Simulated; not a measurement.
## Pressure series in Mg3Sb2

Consider Mg3Sb2 (space group P-3m1, No. 164; a = 4.5669 Å, c = 7.2470 Å).

Cell and atoms are relaxed at each pressure.

Calculations: r2SCAN (PAW, scalar-relativistic without spin-orbit coupling).

```csv
variant,lattice parameter a,electron mass,gap character
base,4.567 Å,"0.21 mₑ along c, 0.36 mₑ across (at K)","indirect, Γ → K"
pressure −2 GPa,4.635 Å,–,"indirect, Γ → k = (0, 0.417, 0.286) in the run's primitive reciprocal basis"
pressure −1 GPa,4.599 Å,–,"indirect, Γ → k = (0, 0.417, 0.286) in the run's primitive reciprocal basis"
pressure 0.3 GPa,4.558 Å,"0.21 mₑ along c, 0.36 mₑ across (at K)","indirect, Γ → K"
pressure 0.7 GPa,4.546 Å,"0.21 mₑ along c, 0.36 mₑ across (at K)","indirect, Γ → K"
pressure 1.5 GPa,4.524 Å,"0.21 mₑ along c, 0.35 mₑ across (at K)","indirect, Γ → K"
pressure 3 GPa,4.485 Å,"0.21 mₑ along c, 0.35 mₑ across (at K)","indirect, Γ → K"
pressure 5 GPa,4.440 Å,"0.21 mₑ along c, 0.35 mₑ across (at K)","indirect, Γ → K"
pressure 7.5 GPa,4.390 Å,"0.21 mₑ along c, 0.34 mₑ across (at K)","indirect, Γ → K"
pressure 10 GPa,4.346 Å,"0.21 mₑ along c, 0.34 mₑ across (at K)","indirect, Γ → K"
```

Spin-orbit coupling, missing from the scalar runs, can matter with Sb. Load acts through the strain it causes; cell and atoms are relaxed under it. Masses are band curvatures over ±0.01 Å⁻¹ around the edge. Stability against distortions was not tested. No other phases were tried under pressure.
